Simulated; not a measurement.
# Convergence test for a (101) slab of GaAgSe2 (cut from a parent of space group no. 122; 16 atoms in the cell)

```
AgGaSe2
1.0
    6.02180     0.00000     0.00000
    0.00000    12.68672     0.00000
    0.00000     0.00000    18.60910
Ga Ag Se
4 4 8
Direct
  0.00000   0.24472   0.41154
  0.50000   0.82575   0.62384
  0.50000   0.74472   0.41154
  0.00000   0.32575   0.62384
  0.00000   0.93840   0.48231
  0.50000   0.13207   0.55307
  0.50000   0.43840   0.48231
  0.00000   0.63207   0.55307
  0.21836   0.39788   0.37616
  0.25000   0.09869   0.43797
  0.78164   0.28524   0.51769
  0.75000   0.97178   0.59741
  0.71836   0.89788   0.37616
  0.75000   0.59869   0.43797
  0.28164   0.78524   0.51769
  0.25000   0.47178   0.59741
```

Computed with LDA (PW92), PAW files made with PBE (plane waves).

The starting cell comes from a database of computed structures (which also holds hypothetical and non-ambient phases and stackings), without a prior relaxation at this level. The slab is cut from that crystal, and its faces are unrelaxed. Its lattice was rescaled in the plane by a random factor within 2.5 % of one. Spin polarisation is off, though cut faces can carry moments. The two faces of this cut differ, and no dipole correction was used. In the base run, forces exceed 1 eV/Å.

Held fixed: kpoints.mp_grid.grid = 3 2 1; hamiltonian.xc = lda; hamiltonian.pseudopotentials = {kind: paw} (the program's default PAW files); scf.occupations.method = fermi_dirac; scf.occupations.width = 0.136 eV.

ΔF is the free energy per atom less that of the last row (4).

```tsv
basis.xc_grid	ΔF (meV/atom)	largest force (eV/Å)
1	-0.01	1.881
2	0.00	1.881
3	0.00	1.881
4	0.00	1.881
```

Largest force within 0.01 eV/Å of the last row: from basis.xc_grid = 1 on, the coarsest one. The value it settles on is 1.881 eV/Å at this level of theory and with the other settings as held.

Energy within 10 meV/atom of the last row: from basis.xc_grid = 1 on, the coarsest one.

Keys are those of the program.
